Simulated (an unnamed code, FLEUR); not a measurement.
A FLEUR input for a self-consistent single point of LuGa₅Co (P4/mmm, 7 atoms in the cell) (DFT, PBEsol, all-electron FLAPW (FLEUR), scalar-relativistic valence):

Input of the input generator:

```
scf LuGa5Co
&input film=f /
1.0000000000 0.0000000000 0.0000000000
0.0000000000 1.0000000000 0.0000000000
0.0000000000 0.0000000000 1.6053551471
7.9468652719
1.0 1.0 1.0

7
71 0.0000000000 0.0000000000 0.0000000000
31 0.0000000000 0.5000000000 0.3077300000
31 0.0000000000 0.5000000000 0.6922700000
31 0.5000000000 0.0000000000 0.3077300000
31 0.5000000000 0.0000000000 0.6922700000
31 0.5000000000 0.5000000000 0.0000000000
27 0.0000000000 0.0000000000 0.5000000000

&comp jspins=1 /
&exco xctyp='PBEs' /
&kpt div1=5 div2=5 div3=3 /
&end /
```

```xml
<?xml version="1.0" encoding="UTF-8" standalone="no"?>
<fleurInput fleurInputVersion="0.39">
   <comment>
      scf LuGa5Co                                                                                         
   </comment>
   <calculationSetup>
      <cutoffs Kmax="3.8" Gmax="11.4" GmaxXC="11.4" numbands="0"/>
      <scfLoop itmax="100" minDistance="0.00001" maxIterBroyd="25" imix="Anderson" alpha="0.05" precondParam="0.0" spinf="2.0"/>
      <coreElectrons ctail="T" frcor="F" kcrel="0" coretail_lmax="0"/>
      <xcFunctional name="PBEs" relativisticCorrections="F"/>
      <magnetism jspins="1"/>
      <soc l_soc="F" theta="0.0" phi="0.0" spav="F"/>
      <expertModes spex="0" secvar="F"/>
      <geometryOptimization l_f="T" forcealpha="1.0" forcemix="BFGS" epsdisp="0.00001" epsforce="0.00001"/>
      <ldaU l_linMix="F" mixParam="0.05" spinf="1.0"/>
   </calculationSetup>
   <cell>
      <bzIntegration valenceElectrons="105.0" mode="hist" fermiSmearingEnergy="0.00367493">
         <kPointListSelection listName="default-1"/>
         <!-- k-points included here -->
         <xi:include xmlns:xi="http://www.w3.org/2001/XInclude" href="kpts.xml"> </xi:include>
      </bzIntegration>
      <!-- symmetry operations included here -->
      <xi:include xmlns:xi="http://www.w3.org/2001/XInclude" href="sym.xml"> </xi:include>
      <bulkLattice scale="1.0">
         <bravaisMatrix>
            <row-1>    7.9468652719000001     0.0000000000000000     0.0000000000000000</row-1>
            <row-2>    0.0000000000000000     7.9468652719000001     0.0000000000000000</row-2>
            <row-3>    0.0000000000000000     0.0000000000000000    12.7575410675549072</row-3>
         </bravaisMatrix>
      </bulkLattice>
   </cell>
   <atomSpecies>
      <species name="Lutetium (Lu)" element="Lu" atomicNumber="71">
         <mtSphere radius="2.68" gridPoints="925" logIncrement="0.014"/>
         <atomicCutoffs lmax="10" lnonsphr="8"/>
         <electronConfig flipSpins="F">
            <coreConfig>(1s1/2) (2s1/2) (2p1/2) (2p3/2) (3s1/2) (3p1/2) (3p3/2) (4s1/2) (3d3/2) (3d5/2) (4p1/2) (4p3/2) (4d3/2) (4d5/2)</coreConfig>
            <valenceConfig>(5s1/2) (5p1/2) (5p3/2) (6s1/2) (4f5/2) (4f7/2) (5d3/2) (5d5/2)</valenceConfig>
            <stateOccupation state="(5d3/2)" spinUp="0.2" spinDown="0.2"/>
            <stateOccupation state="(5d5/2)" spinUp="0.3" spinDown="0.3"/>
         </electronConfig>
         <energyParameters s="6" p="6" d="5" f="4"/>
         <lo type="SCLO" l="0" n="5" eDeriv="0"/>
         <lo type="SCLO" l="1" n="5" eDeriv="0"/>
      </species>
      <species name="Gallium (Ga)" element="Ga" atomicNumber="31">
         <mtSphere radius="2.18" gridPoints="753" logIncrement="0.016"/>
         <atomicCutoffs lmax="8" lnonsphr="6"/>
         <electronConfig flipSpins="F">
            <coreConfig>(1s1/2) (2s1/2) (2p1/2) (2p3/2) (3s1/2) (3p1/2) (3p3/2)</coreConfig>
            <valenceConfig>(4s1/2) (3d3/2) (3d5/2) (4p1/2) (4p3/2)</valenceConfig>
            <stateOccupation state="(4p1/2)" spinUp="0.1666666666667" spinDown="0.1666666666667"/>
            <stateOccupation state="(4p3/2)" spinUp="0.3333333333333" spinDown="0.3333333333333"/>
         </electronConfig>
         <energyParameters s="4" p="4" d="3" f="4"/>
         <lo type="HELO" l="2" n="4" eDeriv="0"/>
      </species>
      <species name="Cobalt (Co)" element="Co" atomicNumber="27">
         <mtSphere radius="2.18" gridPoints="753" logIncrement="0.016"/>
         <atomicCutoffs lmax="8" lnonsphr="6"/>
         <electronConfig flipSpins="F">
            <coreConfig>(1s1/2) (2s1/2) (2p1/2) (2p3/2) (3s1/2)</coreConfig>
            <valenceConfig>(3p1/2) (3p3/2) (4s1/2) (3d3/2) (3d5/2)</valenceConfig>
            <stateOccupation state="(3d3/2)" spinUp="1.4" spinDown="1.4"/>
            <stateOccupation state="(3d5/2)" spinUp="2.1" spinDown="2.1"/>
         </electronConfig>
         <energyParameters s="4" p="4" d="3" f="4"/>
         <lo type="SCLO" l="1" n="3" eDeriv="0"/>
      </species>
   </atomSpecies>
   <atomGroups>
      <atomGroup species="Lutetium (Lu)">
         <relPos label="                   1">.0000000000 .0000000000 .0000000000</relPos>
         <force calculate="T" relaxXYZ="TTT"/>
      </atomGroup>
      <atomGroup species="Gallium (Ga)">
         <relPos label="                   2">.0000000000 1.000/2.000 .3077300000</relPos>
         <relPos label="                   3">.0000000000 1.000/2.000 -.3077300000</relPos>
         <relPos label="                   4">1.000/2.000 .0000000000 .3077300000</relPos>
         <relPos label="                   5">1.000/2.000 .0000000000 -.3077300000</relPos>
         <force calculate="T" relaxXYZ="TTT"/>
      </atomGroup>
      <atomGroup species="Gallium (Ga)">
         <relPos label="                   6">1.000/2.000 1.000/2.000 .0000000000</relPos>
         <force calculate="T" relaxXYZ="TTT"/>
      </atomGroup>
      <atomGroup species="Cobalt (Co)">
         <relPos label="                   7">.0000000000 .0000000000 1.000/2.000</relPos>
         <force calculate="T" relaxXYZ="TTT"/>
      </atomGroup>
   </atomGroups>
   <output dos="F" band="F" slice="F">
      <checks vchk="F" cdinf="F"/>
      <bandDOS minEnergy="-.5*Htr" maxEnergy="0.5*Htr" sigma="0.015" storeEVData="T"/>
      <vacuumDOS vacdos="F" integ="F" star="F" nstars="0" locx1="0.0" locy1="0.0" locx2="0.0" locy2="0.0" nstm="0" tworkf="0.0"/>
      <unfoldingBand unfoldBand="F" supercellX="1" supercellY="1" supercellZ="1"/>
      <plotting iplot="0" polar="F">
         <plot TwoD="T" vec1="  1.0  0.0  0.0" vec2="  0.0  1.0  0.0" vec3="  0.0  0.0  1.0" zero="  0.0  0.0  0.0" file="plot"/>
      </plotting>
      <chargeDensitySlicing numkpt="0" minEigenval="0.0" maxEigenval="0.0" nnne="0" pallst="F"/>
      <specialOutput eonly="F"/>
      <magneticCircularDichroism mcd="F" energyLo="-10.0" energyUp="0.0"/>
   </output>
  <!-- We include the file relax.xml here to enable relaxations (see documentation) -->
  <xi:include xmlns:xi="http://www.w3.org/2001/XInclude" href="relax.xml"> <xi:fallback/> </xi:include>
</fleurInput>
```

Translate this input to the unnamed code.

One input that does it (others would too):

Unnamed-code input:
```yaml
# LuGa5Co
crystal:
  lattice:
    - [4.205300, 0.000000, 0.000000]
    - [0.000000, 4.205300, 0.000000]
    - [0.000000, 0.000000, 6.751000]
  atoms:
    - { symbol: Lu, position: [0.000000, 0.000000, 0.000000] }
    - { symbol: Ga, position: [0.000000, 0.500000, 0.307730] }
    - { symbol: Ga, position: [0.000000, 0.500000, 0.692270] }
    - { symbol: Ga, position: [0.500000, 0.000000, 0.307730] }
    - { symbol: Ga, position: [0.500000, 0.000000, 0.692270] }
    - { symbol: Ga, position: [0.500000, 0.500000, 0.000000] }
    - { symbol: Co, position: [0.000000, 0.000000, 0.500000] }
basis:
  ecutwfc: 30.9 Ry
kpoints:
  mp_grid:
    grid: [5, 5, 3]
hamiltonian:
  xc: pbesol
  pseudopotentials:
    paw: { folder: ./paw }
    kind: paw
scf:
  occupations:
    method: fermi_dirac
    width: 0.0073 Ry
output:
  forces: true
  eigenvalues: true
  stress: true
```

Basis settings and potentials, where a program has them, do not carry over. This input uses DFT, PBEsol, plane waves, PAW files made with PBE. The width in Ry is rounded to four decimals.

The starting cell comes from a database of computed structures (which also holds hypothetical and non-ambient phases and stackings), without a prior relaxation at this level.
